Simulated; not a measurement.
The parent structure is AlP in the zinc blende structure (space group F-43m, No. 216).

```cif
data_Al4P4
_chemical_formula_sum 'P4 Al4'
_space_group_name_H-M_alt 'F-43m'
_space_group_IT_number 216
_space_group_name_Hall 'F -4 2 3'
_cell_length_a 5.47051
_cell_length_b 5.47051
_cell_length_c 5.47051
_cell_angle_alpha 90.000
_cell_angle_beta 90.000
_cell_angle_gamma 90.000
loop_
_atom_site_label
_atom_site_type_symbol
_atom_site_symmetry_multiplicity
_atom_site_Wyckoff_symbol
_atom_site_fract_x
_atom_site_fract_y
_atom_site_fract_z
_atom_site_occupancy
P1 P 4 d 0.75000 0.75000 0.75000 1
Al1 Al 4 a 0.00000 0.00000 0.00000 1
```
(The calculation used a cell of 2 atoms; values per cell refer to that cell.)

The other end (x = 1) is LuP in the zinc blende structure (space group F-43m, No. 216; a hypothetical phase, not in the database extracts checked): 28.19 Å³/atom, gap 1.54 eV; this end may not be an ambient phase.

Computed with PBEsol/PAW, spin-orbit coupling left out.

It is then changed as follows: a fraction x = 0.75 of the Al sites is given to Lu, ordered in a cell of 8 atoms (starting symmetry I-42m) and fully relaxed.

Starting cell:

```xyz
8
Lattice="0.0000 -5.9446 0.0000 0.0000 0.0000 -5.9446 5.9446 2.9723 2.9723" Properties=species:S:1:pos:R:3 pbc="T T T"
P      1.4861    -4.4584    -4.4584
P      1.4861    -1.4861    -1.4861
P      4.4584    -1.4861     1.4861
P      4.4584     1.4861    -1.4861
Lu     0.0000     0.0000     0.0000
Lu     0.0000    -2.9723    -2.9723
Lu     2.9723    -2.9723     0.0000
Al     2.9723     0.0000    -2.9723
```

Question: How does this affect the deviation of the volume from the linear?

Answer: The deviation of the volume from the linear (Vegard-type) interpolation comes out as -0.2 %.

Question: What happens to the mean first-shell distances?

Answer: The mean first-shell distances comes out as Al–P 2.395 Å (end compound 2.369 Å), Lu–P 2.637 Å (end compound 2.636 Å).

These are small ordered cells, not random alloys; other orderings at the same x differ. Whether these cells are dynamically stable was not tested.
